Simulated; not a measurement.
Effect of biaxial strain −2.00 %, plane normal [001], relaxed out of plane on KBr

Start from KBr in the rock salt structure (space group Fm-3m, No. 225; a = 6.7055 Å). Axes: x, y, z lie along the cube axes.

Modification: biaxial strain −2.00 %, plane normal [001], relaxed out of plane (Cartesian); in-plane vectors clamped, the third vector and the atoms free.

Method: PBE (PAW, no spin-orbit coupling). Settings: 9×9×9 k-points, 0.05 eV Fermi–Dirac smearing.

Volume per atom: 36.44 Å³ (base 37.69 Å³)
Space group: I4/mmm (No. 139) (base Fm-3m (No. 225))
Shortest interatomic distance: 3.286 Å (base 3.353 Å)
Energy relative to the base (free energy F): +3.5 meV/atom
Pressure (mean of the normal stresses, compression positive): 0.52 GPa (base 0.00 GPa)
Band gap: 4.39 eV (base 4.31 eV)
Gap character: direct at Γ (base direct at Γ)
Valence-band top at Γ (three highest levels, from the VBM): 0.00, 0.00, -0.01 eV (base 0.00, 0.00, 0.00 eV)
Valley order (the lowest conduction-band minima on the path, energy above the VBM, named in the base's zone): Γ 4.39 eV; X along [100] 5.87 eV (base Γ 4.31 eV)
Out-of-plane strain: +0.69 %
Ratio −ε⊥/ε∥: 0.34
Mean in-plane stress (compression positive): +0.8 GPa

Final structure (turned so that z lies along the plane normal):

```yaml
crystal:
  lattice:
    - [4.64665, 0.00000, 0.00000]
    - [0.00000, 4.64665, 0.00000]
    - [2.32333, -2.32333, 3.37575]
  atoms:
    - { symbol: K, position: [0.00000, 0.00000, 0.00000] }
    - { symbol: Br, position: [0.50000, 0.50000, 0.00000] }
```

Stability against distortions was not tested. k-point labels follow each cell's own Brillouin zone.
